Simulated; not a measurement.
## Cohesive energy of cubic perovskite BaLiF₃ at several levels of theory

No measured value is used here.

Problem. Put these levels in order of the cohesive energy that they give for cubic perovskite BaLiF₃, smallest first: HSE06, LDA, PBE.

Solution. HSE06 (4.77 eV/atom), PBE (4.88 eV/atom), LDA (5.60 eV/atom)

Unless a cell is named, each level is at its own relaxed cell (LDA 11.75, PBE 13.14, HSE06 12.77 Å³/atom).

Density-functional levels without +SOC have no spin–orbit coupling, which shifts binding energies of heavy elements. HSE06, LDA, PBE: the relaxation could not lower the start's symmetry, so the cell can be a saddle point above a distorted one. Each level is taken at its own relaxed cell. Cutoffs and k meshes differ between the levels. The program's density-functional and Hartree–Fock values are scalar-relativistic unless marked +SOC, with PAW data made under PBE.
